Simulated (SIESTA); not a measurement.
Worked example: relaxation of the atoms of cubic fluorite HfO2 (Fm-3m, 3 atoms in the cell; the displaced Hf atom lowers the starting symmetry to I4mm) in SIESTA.

Computed with GGA PBE, numerical atomic orbitals DZP, PseudoDojo PBE standard norm-conserving potentials (rewritten from UPF to PSML) (SIESTA 5.4.2).

The change in words: one atom moved by 0.15 angstrom; MD.TypeOfRun: default → CG; MD.Steps: default → 40; MD.MaxForceTol: default → 0.005 eV/Ang. Reference geometry:
```
HfO2
1.0
    0.00000     2.53238     2.53238
    2.53238     0.00000     2.53238
    2.53238     2.53238     0.00000
Hf O
1 2
Direct
  0.00000   0.00000   0.00000
  0.25000   0.25000   0.25000
  0.75000   0.75000   0.75000
```

Reference input (self-consistent single point, DFT, GGA PBE, numerical atomic orbitals DZP, PseudoDojo PBE standard norm-conserving potentials (rewritten from UPF to PSML)): XC.functional = GGA; XC.authors = PBE; potentials = PseudoDojo PBE standard; PAO.BasisSize = DZP; PAO.EnergyShift = 0.01 Ry; MeshCutoff = 350 Ry; kgrid.MonkhorstPack = 4 4 4; OccupationFunction = FD; ElectronicTemperature = 20 meV; MaxSCFIterations = 150; SCF.Mixer.Method = Pulay; SCF.Mixer.Weight = 0.1. This run's input differs from it in these lines:

```diff
@@ -18,3 +18,3 @@
 %block AtomicCoordinatesAndAtomicSpecies
-     0.000000000    0.000000000    0.000000000  1
+     0.029616000    0.029616000   -0.029616000  1
      0.250000000    0.250000000    0.250000000  2
@@ -42,2 +42,5 @@
 Diag.ParallelOverK           true
+MD.TypeOfRun                 CG
+MD.Steps                     40
+MD.MaxForceTol               0.005 eV/Ang
 WriteForces                  true
```

Output (repeated stretches shortened):

```
        iscf     Eharris(eV)        E_KS(eV)     FreeEng(eV)     dDmax    Ef(eV) dHmax(eV)
   scf:    1    -2424.539521    -2433.691192    -2433.691192  1.493509 -6.353206  9.293403
   scf:    2    -2438.587031    -2436.263778    -2436.263778  0.082675 -3.987907  6.845371
   scf:    3    -2440.054648    -2439.412607    -2439.412607  0.294792 -3.094415  1.077702
   scf:    4    -2438.186085    -2439.033607    -2439.033607  0.121911 -2.861850  2.513546
   scf:    5    -2439.462855    -2439.467480    -2439.467480  0.131738 -4.124398  0.493290
   scf:    6    -2439.495276    -2439.484054    -2439.484054  0.016773 -3.947991  0.193500
   scf:    7    -2439.487566    -2439.486519    -2439.486519  0.007563 -3.921930  0.016022
   scf:    8    -2439.486546    -2439.486538    -2439.486538  0.000766 -3.917601  0.001356
   scf:    9    -2439.486538    -2439.486538    -2439.486538  0.000028 -3.917286  0.000633
SCF Convergence by DM+H criterion
max |DM_out - DM_in|         :     0.0000278741
max |H_out - H_in|      (eV) :     0.0006334978
SCF cycle converged after 9 iterations

Using DM_out to compute the final energy and forces

siesta: E_KS(eV) =            -2439.4865

siesta: E_KS - E_eggbox =     -2439.4865

siesta: Atomic forces (eV/Ang):
     1   -0.000192   -0.000192   -1.197346
     2    0.000256    0.000256    0.612241
     3   -0.000068   -0.000068    0.611943
   Tot   -0.000005   -0.000005    0.026839
   Max    1.197346
   Res    0.492494    sqrt( Sum f_i^2 / 3N )
   Max    1.197346    constrained

Stress tensor Voigt[x,y,z,yz,xz,xy] (kbar):      -85.70      -85.70      -79.86        0.01        0.01        0.01
(Free)E + p*V (eV/cell)    -2437.7886
Target enthalpy (eV/cell)    -2439.4865

   [... lines left out ...]
outcell: Cell volume (Ang**3)        :     32.4800
        iscf     Eharris(eV)        E_KS(eV)     FreeEng(eV)     dDmax    Ef(eV) dHmax(eV)
siesta: FreeEng =     -2439.573855
siesta: Cell volume =         32.480045 Ang**3
siesta:          59.58982226         59.57993714  kBar
   [... lines left out ...]
              0.007   0.007   0.007   0.007   0.007
   3  6.645   1.765  -0.010   1.775   1.775   1.775  -0.156  -0.156  -0.156
              0.007   0.007   0.007   0.007   0.007

mulliken: Qtot =       24.000

Mulliken Atomic Populations:
Atom #   charge [q] valence [e]  Species
     1     1.290884   10.709116  Hf
     2    -0.645440    6.645440  O
     3    -0.645444    6.645444  O
 Total    -0.000000
```

The run converged, and the atoms returned to the fluorite arrangement. Cubic HfO2 is a high-temperature phase, not the ground state, which is monoclinic.

Summary of the result:
* **Free energy E − TS**: -2439.5739 eV
* **Top of the valence band (on the code's own zero)**: -5.21 eV
* **Gap on the k-point mesh**: 3.69 eV
* **Pressure**: 5.96 GPa
* **Largest force (vector length)**: 0.003 eV/Å
* **Relaxation steps**: 16

The starting cell has typed, rounded lattice constants, without a prior relaxation at this level. Its lattice was rescaled by up to half a per cent. For this run, on top of that: one atom moved by 0.15 angstrom. Spin-orbit coupling is off. Values carry the incompleteness of an atom-centred basis.

Cost on one core of a shared machine: roughly 3 min.
